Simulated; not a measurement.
**Response to strain in Ir**

The reference is Ir in the fcc (Cu type) structure (space group Fm-3m, No. 225; a = 3.872 Å; relaxed with 0.1 eV smearing). Axes: x, y, z lie along the cube axes.

Strains are applied to the cell and any free atomic positions relax; under biaxial strain the out-of-plane vector relaxes too.

Method: PBE (plane waves to 420 eV, PAW, without spin-orbit coupling).

Candidates:
(a) biaxial strain +2.50 %, plane normal [001], relaxed out of plane
(b) biaxial strain +0.50 %, plane normal [001], relaxed out of plane
(c) biaxial strain +3.00 %, plane normal [001], relaxed out of plane
(d) biaxial strain −0.50 %, plane normal [001], relaxed out of plane

Notes on the quantities. in-plane stress: mean in-plane stress (compression positive).

Question: Order them by in-plane stress, lowest first.

Answer: (c) biaxial strain +3.00 %, plane normal [001], relaxed out of plane (-16.1 GPa), (a) biaxial strain +2.50 %, plane normal [001], relaxed out of plane (-13.8 GPa), (b) biaxial strain +0.50 %, plane normal [001], relaxed out of plane (-3.1 GPa), (d) biaxial strain −0.50 %, plane normal [001], relaxed out of plane (+3.2 GPa)

No phonon test of stability was made. All final runs are without spin polarisation.

The program is an electronic-structure code.
